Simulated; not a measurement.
What Li interstitial (started 2.15 Å from the nearest host atom) does to LiBr

Base system: a 16-atom supercell of LiBr in the rock salt structure (space group Fm-3m, No. 225; a = 5.511 Å) at its relaxed geometry.

Modification: one Li atom is added in an open site, starting 2.15 Å from the nearest host atom, atoms relaxed at fixed cell.

Level of theory: PBE/PAW, scalar-relativistic without spin-orbit coupling. Γ-centred 4×4×4 mesh, Fermi–Dirac width 0.01 eV.

```tsv
quantity	base	changed	shift
pressure	0.0 GPa	2.9 GPa	+2.9 GPa
largest displacement of a host atom from its site in the perfect cell	–	0.38 Å	–
final site of the added atom	–	4 Br at 2.43 Å (tetrahedral)	–
```

In so small a cell the defect repeats every few ångströms: this is an ordered compound, not a dilute defect. A case with no gap was solved on a k-mesh chosen for an insulator, which is coarse for it. The added atom started off the centre of the tetrahedral site (space group Imm2) and relaxed to a position of higher symmetry (I-4m2). Lower-symmetry distortions were not tried, so it may sit on a saddle. Starting moments died away, wholly or in part, for Li interstitial (started 2.15 Å from the nearest host atom); another magnetic solution may exist. The defect cell is spin-polarised and ends with 0.0 μB.
